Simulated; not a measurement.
Consider SrVHO₂ (space group P4/mmm, No. 123; a = 3.9358 Å, c = 3.7189 Å; run as a ferromagnet, a state that only PBE keeps; a synthesised oxyhydride, antiferromagnetic in reality).

(Cell as relaxed with PBE.)

Levels (PAW): PBE (420 eV, spin-orbit coupling left out); PBEsol (420 eV, no SOC).

Each level relaxes its own structure.

```
base                      PBE    PBEsol
-------------------  --------  --------
volume per atom      11.52 Å³  10.75 Å³
lattice parameter a   3.936 Å   3.843 Å
band gap                 zero      zero
largest site moment   1.28 μB   0.00 μB
```

Now apply this change: the moments start antiparallel in the pattern ↑↓ in a 10-atom cell (cell doubled with q = (0, 1/2, 0) in the reciprocal basis of the base), and the cell is relaxed again.

```json
[
 {"quantity": "volume per atom", "PBE": "11.43 Å³", "PBEsol": "…"},
 {"quantity": "largest site moment", "PBE": "1.17 μB", "PBEsol": "…"},
 {"quantity": "space group (of the atoms, moments ignored)", "PBE": "Pmmm (No. 47)", "PBEsol": "…"}
]
```

Given the PBE results, estimate those of PBEsol.


- volume per atom, PBEsol: 10.88 Å³
- largest site moment, PBEsol: 0.93 μB
- space group (of the atoms, moments ignored), PBEsol: Pmmm (No. 47)

PBE's volume per atom lies 0.55 Å³ above PBEsol's (5.1 %); PBE's largest site moment lies 0.24 μB above PBEsol's; the two agree on the space group. Neither level is exact; PBEsol is the comparison here, not a measurement.

The magnetic state is the one reached from the starting moments; the real material's order can differ, and small cells can't hold many antiferromagnetic ones. Whether these cells are dynamically stable was not tested. Starting moments died away, wholly or in part, for the PBEsol base; another magnetic solution may exist. No Hubbard U is applied, and correlation can decide whether such a compound is a metal. Spin-polarised in the final run: PBE ↑↓ start, q = (0, 1/2, 0), 10 atoms, PBE base and PBEsol ↑↓ start, q = (0, 1/2, 0), 10 atoms; the other runs are not.
